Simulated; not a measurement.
Worked example: self-consistent single point of CdGa2Te4 (I-4, 7 atoms in the cell) in the unnamed code

Level of theory: LDA (PW92), PAW files made with PBE (plane waves; the unnamed code).

Input:

Unnamed-code input:
```yaml
# Cd(GaTe2)2
crystal:
  lattice:
    - [-3.059196, 3.059196, 5.859410]
    - [3.059196, -3.059196, 5.859410]
    - [3.059196, 3.059196, -5.859410]
  atoms:
    - { symbol: Cd, position: [0.000000, 0.000000, 0.000000] }
    - { symbol: Ga, position: [0.250000, 0.750000, 0.500000] }
    - { symbol: Ga, position: [0.500000, 0.500000, 0.000000] }
    - { symbol: Te, position: [0.117970, 0.589530, 0.981940] }
    - { symbol: Te, position: [0.410470, 0.392410, 0.528440] }
    - { symbol: Te, position: [0.607590, 0.136030, 0.018060] }
    - { symbol: Te, position: [0.863970, 0.882030, 0.471560] }
kpoints:
  mp_grid: { grid: [3, 3, 3] }
hamiltonian:
  xc: lda
  pseudopotentials: { paw: { folder: ./paw }, kind: paw }
scf:
  occupations: { method: fixed }
output:
  forces: true
  eigenvalues: true
  stress: true
```

Output (repeated stretches shortened):

```
WARN basis.ecutwfc = 420 eV, the default
Pseudopotentials: kind: paw
Pseudopotential: Cd, paw, valence charge 20
Pseudopotential: Ga, paw, valence charge 13
Pseudopotential: Te, paw, valence charge 16
Crystal: 7 atoms, lattice volume = 219.345 Å³
Basis set: ecut = 420 eV, 4307 PW (Γ)
Bands: 66, of which v1, the nominal top of the filled ones, is band 55 counted from 1 (54 counted from 0)
Symmetry: 4 space group operations
Space group: I-4 (ITA 82), of the structure as read, at distance tolerance 6.0e-5 Å
k-points: 6 of 27 (time reversal used)
PAW frozen core: Cd, regenerated for the run's functional, and the local potential with it
PAW frozen core: Ga, regenerated for the run's functional, and the local potential with it
PAW frozen core: Te, regenerated for the run's functional, and the local potential with it
Initial density: superposition of atomic densities (chi_scale 0.1, normalization cell, long waves kept (reshape's long-wave potential 0.02 eV rms))
Initial wavefunctions: pseudopotential atomic-orbital guess
Eigensolver: davidson
Functional: x = slater, c = lda
SCF iter   1: F=—  HF=-42843.489562 eV  |F-HF|=—  |Δ(HF+E_count)|=         —  Δρ=2.71e-2  dr2=1.31e0  ethr=3.10e-3  ⟨swp⟩=5.0  Hψ=1238  notcnv=0  defer=54
all-band conjugate gradients solve this SCF's bands
preconditioner: auto → Resta (q_TF=auto, 2.432 Å⁻¹)
SCF iter   2: F=—  HF=-42843.195850 eV  |F-HF|=—  |Δ(HF+E_count)|=   2.94e-1  Δρ=1.37e-2  dr2=3.08e-1  ethr=1.19e-3  ⟨swp⟩=2.0  Hψ=570  notcnv=0  defer=54
SCF iter   3: F=—  HF=-42843.130562 eV  |F-HF|=—  |Δ(HF+E_count)|=   6.53e-2  Δρ=4.06e-3  dr2=3.13e-2  ethr=2.80e-4  ⟨swp⟩=3.0  Hψ=711  notcnv=0  defer=54
SCF iter   4: F=—  HF=-42843.121526 eV  |F-HF|=—  |Δ(HF+E_count)|=   9.04e-3  Δρ=1.03e-3  dr2=2.33e-3  ethr=2.84e-5  ⟨swp⟩=2.8  Hψ=723  notcnv=0  defer=54
SCF iter   5: F=—  HF=-42843.121606 eV  |F-HF|=—  |Δ(HF+E_count)|=   8.02e-5  Δρ=3.46e-4  dr2=4.16e-4  ethr=2.12e-6  ⟨swp⟩=2.0  Hψ=642  notcnv=0  defer=54
SCF iter   6: F=—  HF=-42843.121562 eV  |F-HF|=—  |Δ(HF+E_count)|=   4.39e-5  Δρ=2.24e-4  dr2=1.00e-4  ethr=3.79e-7  ⟨swp⟩=2.0  Hψ=569  notcnv=0  defer=54
SCF iter   7: F=—  HF=-42843.121564 eV  |F-HF|=—  |Δ(HF+E_count)|=   1.58e-6  Δρ=4.00e-5  dr2=3.54e-6  ethr=9.13e-8  ⟨swp⟩=2.0  Hψ=558  notcnv=0  defer=28
SCF iter   8: F=—  HF=-42843.121515 eV  |F-HF|=—  |Δ(HF+E_count)|=   4.84e-5  Δρ=1.03e-5  dr2=2.58e-7  ethr=3.21e-9  ⟨swp⟩=2.0  Hψ=563  notcnv=0  defer=21
SCF iter   9: F=-42843.121515 eV  HF=-42843.121516 eV  |F-HF|=2.61e-8  |Δ(HF+E_count)|=   1.79e-7  Δρ=2.90e-6  dr2=2.07e-8  ethr=9.09e-11  ⟨swp⟩=16.2  Hψ=2226  notcnv=0
SCF 1 converged in 9 iterations: F = -42843.121515 eV  dr2 = 2.07e-8
SCF converged after 9 iterations
Free energy (F): -42843.121515 eV
Harris-Foulkes:  -42843.121516 eV  (|F-HF|=2.61e-8)
Internal energy: -42843.121515 eV  (E = F + TS)
E sigma→0 (E₀):  -42843.121515 eV
Fermi energy:    7.084819 eV
--- Per-component energies (eV) ---
  E_band       = -1780.612035
  E_kinetic    = 1360.152788
  E_local      = -14441.606183  (includes V_loc(G=0)·N_el)
  E_nonlocal   = 231.341880
  E_hartree    = 7382.329308
  E_xc         = -769.024949
  E_vxc        = -718.327809  (∫ρ·V_xc dr)
  E_paw        = -25871.950708  (= ΣΔE_a)
  E_vpaw       = -2976.835556  (= ΣTr[D̂ρ^β])
  E_aug_tail   = 0.000121  (compensation charges beyond the density's cutoff)
  E_ewald      = -10741.301872
  E_core_change = 6.938101  (= ΣΔE_core)
  E_smearing   = -0.000000  (= −TS)
  E_closure    = -0.000000  (closes the sum)
  Σ components = -42843.121515   (vs F -42843.121515, Δ=0.00e0)
--- Forces (eV/Å), atoms counted from 1 ---
  atom   1  Cd     0.00000000    -0.00000000    -0.00000000
  atom   2  Ga     0.00000000    -0.00000000     0.00000000
  atom   3  Ga    -0.00000000    -0.00000000     0.00000000
  atom   4  Te    -0.05193962    -0.19777256    -0.07141129
  atom   5  Te    -0.19777256     0.05193962     0.07141129
  atom   6  Te     0.05193962     0.19777256    -0.07141129
  atom   7  Te     0.19777256    -0.05193962     0.07141129
  max |Σ_I F_I| component: 8.33e-17 eV/Å
--- Stress (GPa, compression-positive) ---
       -0.336845       0.000000      -0.000000
       -0.000000      -0.336845       0.000000
       -0.000000       0.000000      -0.453689
  P = ⅓ Tr σ = -0.3758 GPa (-3.758 kbar)
  The stress holds the Pulay correction. Without it, at fixed plane waves, as pw.x and ABINIT print it: P = -0.4082 GPa
--- Band table (eV; the first three rows and the last of 6) ---
  k-point 0: bands = ["-94.9285", "-56.0730", "-56.0578", "-56.0578", "-29.1098", "-29.1089", "-29.1080", "-29.1080", "-29.1075", "-29.1067", "-29.1064", "-29.1064", "-29.0349", "-29.0340", "-29.0339", "-29.0339", "-29.0047", "-29.0040", "-29.0036", [...]
  k-point 1: bands = ["-94.9285", "-56.0730", "-56.0578", "-56.0578", "-29.1091", "-29.1086", "-29.1084", "-29.1081", "-29.1072", "-29.1070", "-29.1069", "-29.1064", "-29.0346", "-29.0342", "-29.0340", "-29.0339", "-29.0046", "-29.0040", "-29.0037", [...]
  k-point 2: bands = ["-94.9285", "-56.0730", "-56.0578", "-56.0578", "-29.1093", "-29.1088", "-29.1083", "-29.1080", "-29.1072", "-29.1068", "-29.1067", "-29.1064", "-29.0347", "-29.0342", "-29.0340", "-29.0339", "-29.0047", "-29.0039", "-29.0038", [...]
  k-point 5: bands = ["-94.9285", "-56.0730", "-56.0578", "-56.0578", "-29.1093", "-29.1092", "-29.1082", "-29.1079", "-29.1071", "-29.1069", "-29.1067", "-29.1063", "-29.0346", "-29.0342", "-29.0340", "-29.0339", "-29.0048", "-29.0039", "-29.0037", [...]
```

The run converged in 9 iterations.

The starting cell comes from a database of computed structures (which also holds hypothetical and non-ambient phases and stackings), without a prior relaxation at this level. Its lattice was rescaled by a random factor within 2.5 % of one. Spin-orbit coupling is off. The unnamed code's pressure includes its estimate of the finite-basis (Pulay) stress.
